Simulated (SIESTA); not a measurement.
Worked example: self-consistent single point of CaO (I4mm, 2 atoms in the cell) in SIESTA.

Computed with GGA PBE, numerical atomic orbitals DZP, PseudoDojo PBE standard norm-conserving potentials (rewritten from UPF to PSML) (SIESTA).

The change in words: 1 x 1 x 1 supercell, one Ca atom moved by 0.02 angstrom along z. Reference geometry:
```
CELL_PARAMETERS angstrom
      0.00000     2.41222     2.41222
      2.41222     0.00000     2.41222
      2.41222     2.41222     0.00000
ATOMIC_POSITIONS crystal
  Ca 0.00000 0.00000 0.00000
  O  0.50000 0.50000 0.50000
```

Reference input (self-consistent single point, DFT, GGA PBE, numerical atomic orbitals DZP, PseudoDojo PBE standard norm-conserving potentials (rewritten from UPF to PSML)): XC.functional = GGA; XC.authors = PBE; potentials = PseudoDojo PBE standard; PAO.BasisSize = DZP; PAO.EnergyShift = 0.005 Ry; MeshCutoff = 300 Ry; kgrid.MonkhorstPack = 8 8 8; OccupationFunction = FD; ElectronicTemperature = 20 meV; MaxSCFIterations = 150; SCF.Mixer.Method = Pulay; SCF.Mixer.Weight = 0.25. This run's input differs from it in these lines:

```diff
@@ -18,3 +18,3 @@
 %block AtomicCoordinatesAndAtomicSpecies
-     0.000000000    0.000000000    0.000000000  1
+     0.000000000    0.000000000    0.037798466  1
      4.558425704    4.558425704    4.558425704  2
```

Output, abridged:

```
        iscf     Eharris(eV)        E_KS(eV)     FreeEng(eV)     dDmax    Ef(eV) dHmax(eV)
   scf:    1    -1486.531130    -1501.899302    -1501.899302  1.437769 -9.674218 11.626380
   scf:    2    -1506.640364    -1504.785887    -1504.785887  0.459350 -6.005082  3.398813
   scf:    3    -1505.132898    -1505.065539    -1505.065539  0.193461 -6.604195  0.489777
   scf:    4    -1505.056451    -1505.066392    -1505.066392  0.058744 -6.995063  0.505543
   scf:    5    -1505.056282    -1505.067999    -1505.067999  0.050435 -7.023190  0.399561
   scf:    6    -1505.073572    -1505.072189    -1505.072189  0.026176 -6.999361  0.002809
   scf:    7    -1505.072187    -1505.072188    -1505.072188  0.000823 -6.991328  0.007209
   scf:    8    -1505.072189    -1505.072189    -1505.072189  0.000601 -6.997119  0.000141
   scf:    9    -1505.072189    -1505.072189    -1505.072189  0.000010 -6.997179  0.000102
SCF Convergence by DM+H criterion
max |DM_out - DM_in|         :     0.0000099964
max |H_out - H_in|      (eV) :     0.0001022602
SCF cycle converged after 9 iterations

Using DM_out to compute the final energy and forces

siesta: E_KS(eV) =            -1505.0722

siesta: E_KS - E_eggbox =     -1505.0722

siesta: Atomic forces (eV/Ang):
     1    0.000008    0.000008   -0.136272
     2   -0.000016   -0.000016    0.140414
   Tot   -0.000008   -0.000008    0.004142
   Max    0.140414
   Res    0.079881    sqrt( Sum f_i^2 / 3N )
   Max    0.140414    constrained

Stress tensor Voigt[x,y,z,yz,xz,xy] (kbar):      -84.36      -84.36      -85.07       -0.09       -0.09       -0.09
(Free)E + p*V (eV/cell)    -1503.5900
Target enthalpy (eV/cell)    -1505.0722

siesta: Program's energy decomposition (eV):
siesta: FreeEng =     -1505.072189

   [... lines left out ...]
siesta:    -0.052651   -0.000054   -0.000054
siesta:    -0.000054   -0.052651   -0.000054
siesta:    -0.000054   -0.000054   -0.053096

siesta: Cell volume =         28.072303 Ang**3

siesta: Pressure (static):
siesta:                Solid            Molecule  Units
siesta:           0.00057506          0.00053226  Ry/Bohr**3
siesta:           0.05279920          0.04887021  eV/Ang**3
siesta:          84.59363694         78.29870264  kBar
```

The run converged in 9 iterations. Against the reference run the free energy stays essentially unchanged (within 1 meV/atom), the pressure hardly changes (8.45 to 8.46 GPa), the largest force goes from 0.000 to 0.140 eV/Å and the gap on the mesh stays at 3.860 eV.

The starting cell has typed, rounded lattice constants, without a prior relaxation at this level. Its lattice was rescaled by up to half a per cent. For this run, on top of that: 1 x 1 x 1 supercell, one Ca atom moved by 0.02 angstrom along z. Values carry the incompleteness of an atom-centred basis. The basis of the alkali or alkaline-earth atoms may lack their empty d shell, which can raise the gap. With a pressure of about 8 GPa the cell is away from its equilibrium volume at this level.
